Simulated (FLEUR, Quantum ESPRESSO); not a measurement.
A FLEUR input for a self-consistent single point of AlB₂ (P6/mmm, 3 atoms in the cell) (DFT, LDA (Perdew-Zunger), all-electron FLAPW (FLEUR), scalar-relativistic valence):

Input of the input generator:

```
AlB2 crystal
&input film=f /
5.6489697129 -0.0000000163 0.0000000000
-2.8244848423 4.8921512847 0.0000000000
0.0000000000 0.0000000000 6.1609909362
1.0
1.0 1.0 1.0

3
13 0.0000000000 0.0000000000 -0.0000000000
5 0.6666666667 0.3333333333 0.5000000000
5 0.3333333333 0.6666666667 0.5000000000

&comp jspins=1 /
&exco xctyp='pz' /
&kpt div1=17 div2=17 div3=13 /
&end /
```

```xml
<?xml version="1.0" encoding="UTF-8" standalone="no"?>
<fleurInput fleurInputVersion="0.39">
   <comment>
      AlB2 crystal                                                                                        
   </comment>
   <calculationSetup>
      <cutoffs Kmax="4.0" Gmax="12.0" GmaxXC="12.0" numbands="0"/>
      <scfLoop itmax="100" minDistance="0.00001" maxIterBroyd="40" imix="Anderson" alpha="0.05" precondParam="0.0" spinf="2.0"/>
      <coreElectrons ctail="T" frcor="F" kcrel="0" coretail_lmax="0"/>
      <xcFunctional name="pz" relativisticCorrections="F"/>
      <magnetism jspins="1"/>
      <soc l_soc="F" theta="0.0" phi="0.0" spav="F"/>
      <expertModes spex="0" secvar="F"/>
      <geometryOptimization l_f="T" forcealpha="1.0" forcemix="BFGS" epsdisp="0.00001" epsforce="0.00001"/>
      <ldaU l_linMix="F" mixParam="0.05" spinf="1.0"/>
   </calculationSetup>
   <cell>
      <bzIntegration valenceElectrons="9.0" mode="hist" fermiSmearingEnergy="0.00183747">
         <kPointListSelection listName="default-1"/>
         <!-- k-points included here -->
         <xi:include xmlns:xi="http://www.w3.org/2001/XInclude" href="kpts.xml"> </xi:include>
      </bzIntegration>
      <!-- symmetry operations included here -->
      <xi:include xmlns:xi="http://www.w3.org/2001/XInclude" href="sym.xml"> </xi:include>
      <bulkLattice scale="1.0">
         <bravaisMatrix>
            <row-1>    5.6489697128999996    -0.0000000163000000     0.0000000000000000</row-1>
            <row-2>   -2.8244848423000000     4.8921512846999997     0.0000000000000000</row-2>
            <row-3>    0.0000000000000000     0.0000000000000000     6.1609909362000002</row-3>
         </bravaisMatrix>
      </bulkLattice>
   </cell>
   <atomSpecies>
      <species name="Aluminum (Al)" element="Al" atomicNumber="13">
         <mtSphere radius="2.66" gridPoints="919" logIncrement="0.013"/>
         <atomicCutoffs lmax="10" lnonsphr="8"/>
         <electronConfig flipSpins="F">
            <coreConfig>(1s1/2) (2s1/2) (2p1/2) (2p3/2)</coreConfig>
            <valenceConfig>(3s1/2) (3p1/2) (3p3/2)</valenceConfig>
            <stateOccupation state="(3p1/2)" spinUp="0.1666666666667" spinDown="0.1666666666667"/>
            <stateOccupation state="(3p3/2)" spinUp="0.3333333333333" spinDown="0.3333333333333"/>
         </electronConfig>
         <energyParameters s="3" p="3" d="3" f="4"/>
      </species>
      <species name="Boron (B)" element="B" atomicNumber="5">
         <mtSphere radius="1.52" gridPoints="527" logIncrement="0.019"/>
         <atomicCutoffs lmax="6" lnonsphr="4"/>
         <electronConfig flipSpins="F">
            <coreConfig>(1s1/2)</coreConfig>
            <valenceConfig>(2s1/2) (2p1/2) (2p3/2)</valenceConfig>
            <stateOccupation state="(2p1/2)" spinUp="0.1666666666667" spinDown="0.1666666666667"/>
            <stateOccupation state="(2p3/2)" spinUp="0.3333333333333" spinDown="0.3333333333333"/>
         </electronConfig>
         <energyParameters s="2" p="2" d="3" f="4"/>
      </species>
   </atomSpecies>
   <atomGroups>
      <atomGroup species="Aluminum (Al)">
         <relPos label="                   1">.0000000000 .0000000000 .0000000000</relPos>
         <force calculate="T" relaxXYZ="TTT"/>
      </atomGroup>
      <atomGroup species="Boron (B)">
         <relPos label="                   2">-1.000/3.000 1.000/3.000 1.000/2.000</relPos>
         <relPos label="                   3">1.000/3.000 -1.000/3.000 1.000/2.000</relPos>
         <force calculate="T" relaxXYZ="TTT"/>
      </atomGroup>
   </atomGroups>
   <output dos="F" band="F" slice="F">
      <checks vchk="F" cdinf="F"/>
      <bandDOS minEnergy="-.5*Htr" maxEnergy="0.5*Htr" sigma="0.015" storeEVData="T"/>
      <vacuumDOS vacdos="F" integ="F" star="F" nstars="0" locx1="0.0" locy1="0.0" locx2="0.0" locy2="0.0" nstm="0" tworkf="0.0"/>
      <unfoldingBand unfoldBand="F" supercellX="1" supercellY="1" supercellZ="1"/>
      <plotting iplot="0" polar="F">
         <plot TwoD="T" vec1="  1.0  0.0  0.0" vec2="  0.0  1.0  0.0" vec3="  0.0  0.0  1.0" zero="  0.0  0.0  0.0" file="plot"/>
      </plotting>
      <chargeDensitySlicing numkpt="0" minEigenval="0.0" maxEigenval="0.0" nnne="0" pallst="F"/>
      <specialOutput eonly="F"/>
      <magneticCircularDichroism mcd="F" energyLo="-10.0" energyUp="0.0"/>
   </output>
  <!-- We include the file relax.xml here to enable relaxations (see documentation) -->
  <xi:include xmlns:xi="http://www.w3.org/2001/XInclude" href="relax.xml"> <xi:fallback/> </xi:include>
</fleurInput>
```

Q: Translate this input to Quantum ESPRESSO.

A: This is the input that was run; spellings and numerical settings could be chosen otherwise.

```fortran
&CONTROL
    calculation = 'scf'
    prefix = 'scf'
    outdir = './out'
    pseudo_dir = './'
    tprnfor = .true.
    tstress = .true.
/
&SYSTEM
    ibrav = 0
    nat = 3
    ntyp = 2
    ecutwfc = 40
    ecutrho = 200
    occupations = 'smearing'
    smearing = 'fermi-dirac'
    degauss = 0.0036749
/
&ELECTRONS
    conv_thr = 1.0e-11
    mixing_beta = 0.4
/
ATOMIC_SPECIES
Al    26.9815  al_lda_v1.uspp.F.UPF
B     10.8100  b_lda_v1.4.uspp.F.UPF
ATOMIC_POSITIONS {crystal}
Al    0.0000000000    0.0000000000    0.0000000000
B     0.6666666667    0.3333333333    0.5000000000
B     0.3333333333    0.6666666667    0.5000000000
K_POINTS {automatic}
17 17 13  0 0 0
CELL_PARAMETERS {angstrom}
   2.9893060371     0.0000000000     0.0000000000
  -1.4946530186     2.5888149678     0.0000000000
   0.0000000000     0.0000000000     3.2602560000
```

Basis settings and potentials, where a program has them, do not carry over. This input uses DFT, LDA (PZ), plane waves, GBRV 1.5 ultrasoft (LDA) pseudopotentials. LDA parametrisations can differ slightly between programs.

The starting cell comes from a database of computed structures (which also holds hypothetical and non-ambient phases and stackings), without a prior relaxation at this level. Its lattice was rescaled by a random factor within 2.5 % of one.
